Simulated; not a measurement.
We consider ZnS (P3m1, No. 156, 36 atoms in the cell; start mp-556989; a measured phase of this formula has another space group), described by PBEsol (PAW).

Numerical settings: plane-wave cutoff 520 eV, 12×12×1 k mesh (along the axes of the cell as run), Fermi–Dirac smearing 0.01 eV, scalar-relativistic PAW data made under PBE.

Cell (relaxed at this level):

```xyz
36
Lattice="3.7859 0.0000 0.0000 -1.8930 3.2787 0.0000 0.0000 0.0000 55.7307" Properties=species:S:1:pos:R:3 pbc="T T T"
Zn     0.0000     0.0000     9.2890
Zn     0.0000     0.0000    30.9606
Zn     1.8930     1.0929    15.4765
Zn     1.8930     1.0929    40.2515
Zn     0.0000     0.0000    43.3497
Zn     0.0000     0.0000    24.7660
Zn     0.0000     0.0000    37.1551
Zn     0.0000     2.1858     3.1015
Zn     0.0000     2.1858    34.0569
Zn     1.8930     1.0929     6.1952
Zn     0.0000     2.1858    12.3828
Zn     1.8930     1.0929    52.6409
Zn     0.0000     2.1858    21.6676
Zn     0.0000     0.0000    18.5699
Zn     0.0000     2.1858    46.4462
Zn     0.0000     0.0000     0.0089
Zn     1.8930     1.0929    27.8625
Zn     0.0000     0.0000    49.5444
S      0.0000     2.1858    23.9915
S      0.0000     0.0000     2.3277
S      0.0000     0.0000    33.2790
S      1.8930     1.0929     8.5149
S      1.8930     1.0929    42.5753
S      0.0000     2.1858     5.4212
S      1.8930     1.0929    54.9647
S      0.0000     0.0000    39.4736
S      0.0000     0.0000    45.6682
S      0.0000     0.0000    20.8894
S      1.8930     1.0929    17.7962
S      0.0000     2.1858    36.3807
S      0.0000     0.0000    51.8628
S      0.0000     0.0000    27.0845
S      0.0000     2.1858    14.7025
S      1.8930     1.0929    30.1862
S      0.0000     0.0000    11.6087
S      0.0000     2.1858    48.7700
```

**Question.** Give the computed band gap.

**Answer.** 
* **band gap**: 2.11 eV (on the SCF k mesh)

Note: the relaxation could not lower the start's symmetry, so the cell can be a saddle point above a distorted one.

Computed values are for the static lattice.

Computing time: about 30 core-minutes (a rough figure).

A start named mp-… is a Materials Project structure, which need not be a measured phase.

The program is a code for electronic structure.
